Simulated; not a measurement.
Consider a periodic stack without vacuum, hcp Ru (1 0 0) on Si0.5Ge0.5, ordered in pairs of (001) planes (0 0 1), Sb on 1 of 3 substrate sites at each interface (film strained to the substrate, started from cuts of the bulks and a machine-learned relaxation; slabs Sb2Ge16Si12 and Ru32, which can lie off the formulas): substrate slab Sb2Ge16Si12, film Ru32, surface cells [[0, -1], [3, 1]] and [[2, 0], [1, 2]], film strained by -2.1 and +2.9 %, outermost planes Ge/Ge and Ru/Ru as cut, which need not be the usual terminations and can put a slab off its formula. Its start:

```xyz
62
Lattice="5.6011 0.0000 0.0676 2.8121 8.4016 -0.0040 2.9184 1.9742 23.0325" Properties=species:S:1:pos:R:3 pbc="T T T"
Sb     9.5234     8.2747     0.3720
Ge     4.0670     3.6059     0.0307
Ge     6.8127     7.2425     0.0818
Ge     3.6361     1.2939     1.7738
Ge     6.9070     3.7607     1.6485
Ge     4.4171     6.0620     2.0471
Ge     8.2771     8.0425     5.9632
Ge     2.5823     2.3728     5.8624
Ge     5.4277     5.2312     5.9250
Ge     4.0280     1.0603     7.4068
Ge     6.8325     3.8594     7.4301
Ge     4.0263     6.6275     7.4308
Ge     8.2678     8.0469    11.7128
Ge     2.7266     2.2013    11.4537
Ge     5.0170     5.5636    11.5103
Sb     5.6016     3.0140    12.9315
Ge     8.3436     4.1513    13.5297
Ge     5.6256     7.7503    13.2804
Si     5.4597     7.9666     3.1874
Si     5.3738     2.4252     3.0818
Si     2.5763     5.0916     3.1975
Si     1.1649     0.9953     4.3723
Si     4.0379     3.7708     4.5140
Si     6.8933     6.6471     4.5348
Si     5.4319     8.0683     8.8210
Si     5.3947     2.5042     8.8488
Si     2.5154     5.2816     8.8478
Si     1.1438     1.0227    10.0887
Si     3.9209     3.8739    10.1249
Si     6.7521     6.7246    10.2536
Ru     7.0278     3.1612    15.3600
Ru     4.3234     3.5237    15.3707
Ru     9.9128     7.4430    15.6799
Ru     7.1882     7.6155    15.1898
Ru     6.2032     5.4106    13.7417
Ru     3.4508     6.4137    13.2460
Ru     9.1975     9.1638    13.7509
Ru     6.3480    10.0236    13.6431
Ru     5.5578     3.3798    17.8572
Ru     8.3847     3.3045    17.7252
Ru     8.3090     7.5622    17.7746
Ru     5.5971     7.5600    17.9001
Ru     5.7878     5.4794    16.3024
Ru     8.3610     5.4420    16.0759
Ru     8.2877     9.6727    16.2450
Ru     5.6183     9.5751    16.1768
Ru     4.0122     3.3728    20.1489
Ru     7.0240     3.3306    20.1166
Ru     6.9886     7.5347    20.2161
Ru     9.6055     7.6239    20.2102
Ru     4.1327     5.4792    18.4438
Ru     7.1339     5.4244    18.5771
Ru     6.9582     9.6678    18.6154
Ru     9.7454     9.6423    18.5507
Ru     7.6059     3.2480    22.6147
Ru     4.9252     4.1662    22.8788
Ru     4.9445     6.9947    22.6283
Ru     7.7688     7.8149    22.7146
Ru     8.5014     5.4898    21.1278
Ru     5.5961     5.4204    20.6199
Ru     5.5845     9.4729    21.0147
Ru     8.3533     9.9170    21.0511
```

The start was prepared with a machine-learned potential, and the result is one local minimum, with the in-plane cell held and forces under 0.04 eV/Å; the film can end far from its bulk form.

All values below come from PBE (plane waves to 420 eV, PAW). No spin–orbit coupling; the runs are not spin-polarised. Its k-point mesh 5×3×1, Fermi–Dirac width 0.05 eV.

### Question
Predict the relaxed interface.

### Answer
* **period**: 23.04 Å
* **heights between the outermost atoms of the two slabs at the two interfaces (negative where the slabs interlock)**: -0.16 and -0.05 Å
* **Ge–Ru contacts across the interfaces within 1.22 times the sum of covalent radii**: 35, mean 2.56 Å
* **Ru–Sb contacts across the interfaces within 1.22 times the sum of covalent radii**: 11, mean 2.77 Å
